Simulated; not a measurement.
# (AlP)13/(ZnS)3 zinc blende (110) superlattice on AlP

A (110) superlattice of 13 layers of AlP and 3 of ZnS (both in the zinc blende type), in-plane lattice that of AlP; the cell holds Al13P13Zn3S3.

Computed with PBE (plane waves to 420 eV, PAW). Scalar-relativistic, without spin–orbit coupling; PBE gaps are too small against experiment. Its k-point mesh 6×5×1, Fermi–Dirac width 0.01 eV.

period: 31.03 Å
in-plane lattice vector: 3.895 Å
strain of bulk ZnS held on this lattice, in plane and along the normal: +1.19 and +1.17 %, then -0.79 %
PBE gap of the superlattice over the mesh and listed points off it: 1.72 eV

```xyz
32
Lattice="3.8952 0.0000 0.0000 0.0000 5.5074 0.0000 0.0000 0.0000 31.0280" Properties=species:S:1:pos:R:3 pbc="T T T"
Al     0.0000     0.0223     0.0189
P      1.9476     1.3682    -0.0018
Al     1.9476     2.7176     1.9473
P      0.0000     4.0984     1.9255
Al     0.0000    -0.0298     3.8794
P      1.9476     1.3469     3.8956
Al     1.9476     2.7240     5.8389
P      0.0000     4.1010     5.8295
Al     0.0000    -0.0296     7.7789
P      1.9476     1.3468     7.7842
Al     1.9476     2.7242     9.7299
P      0.0000     4.1010     9.7276
Al     0.0000    -0.0297    11.6760
P      1.9476     1.3468    11.6760
Al     1.9476     2.7242    13.6221
P      0.0000     4.1010    13.6245
Al     0.0000    -0.0296    15.5731
P      1.9476     1.3468    15.5678
Al     1.9476     2.7240    17.5131
P      0.0000     4.1010    17.5226
Al     0.0000    -0.0298    19.4726
P      1.9476     1.3469    19.4564
Al     1.9476     2.7176    21.4047
P      0.0000     4.0984    21.4265
Al     0.0000     0.0223    23.3331
P      1.9476     1.3682    23.3539
Zn     1.9476     2.8097    25.2020
S      0.0000     4.2393    25.2840
Zn     0.0000     0.1742    27.1900
S      1.9476     1.5184    27.1900
Zn     1.9476     2.8097    29.1780
S      0.0000     4.2393    29.0960
```
